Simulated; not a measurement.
## A computed series for B: response to strain and stress

Consider B in the dense, metallic α-Ga-type structure, not the icosahedral boron found at ambient pressure (space group Cmce, No. 64; a = 2.938 Å, b = 5.324 Å, c = 3.264 Å). Axes: x, y, z lie along a, b, c of the conventional cell.

Atoms relax in every strained cell; under biaxial strain the out-of-plane vector relaxes, under stress the whole cell.

Calculations: PBE, no SOC.

Notes on the quantities. energy relative to the base: free energy F.

| case | volume per atom | energy relative to the base | pressure |
|---|---|---|---|
| base | 6.38 Å³ | 0 meV/atom | 0.0 GPa |
| biaxial strain +1.82 %, plane normal [001] | 6.60 Å³ | – | -8.3 GPa |
| isotropic strain −5.92 % | 5.31 Å³ | +193 meV/atom | 66.4 GPa |
| isotropic strain −2.16 % | 5.98 Å³ | +23 meV/atom | 19.3 GPa |
| isotropic strain −0.91 % | 6.21 Å³ | +4.0 meV/atom | 7.6 GPa |
| isotropic strain +3.60 % | 7.10 Å³ | +56 meV/atom | -23.1 GPa |
| isotropic strain +4.48 % | 7.28 Å³ | +84 meV/atom | -27.3 GPa |
| uniaxial strain ε_xx = +1.34 % | 6.47 Å³ | +2.0 meV/atom | -3.4 GPa |
| uniaxial strain ε_zz = −1.02 % | 6.32 Å³ | +1.4 meV/atom | 2.7 GPa |
| tensor shear ε_xz = +0.62 % | 6.38 Å³ | … | 0.0 GPa |

Task: What belongs in the blanks?

Result: 
- tensor shear ε_xz = +0.62 %, energy relative to the base: +1.1 meV/atom

For a metal this mesh is rough: anisotropic stresses are uncertain by several tenths of a GPa, and small strain energies follow. Relaxations can't break the symmetry they start with, and stability was not tested. The cell may lie outside the range where this phase exists.
